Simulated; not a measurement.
```
BN
1.0
    2.49683     0.00000     0.00000
   -1.24841     2.16231     0.00000
    0.00000     0.00000     6.14610
B N
2 2
Direct
  0.33333   0.66667   0.25000
  0.66667   0.33333   0.75000
  0.33333   0.66667   0.75000
  0.66667   0.33333   0.25000
```

No spin polarisation.

A single point; the geometry was relaxed with PBEsol-D3(BJ) under a pressure of 1.8 GPa.

Calculations: r2SCAN, scalar-relativistic without spin-orbit coupling. Settings: 15×15×5 k-points, 0.05 eV Fermi–Dirac smearing.

Question: What smallest direct gap does the calculation give?

Answer: 5.04 eV.

Question: What is the computed band gap?

Answer: 4.69 eV.

Question: Estimate the width of the top valence band.

Answer: 3.62 eV.

Higher levels are single points at the geometry relaxed with the first level. Relaxations can't break the symmetry they start with, and stability was not tested.
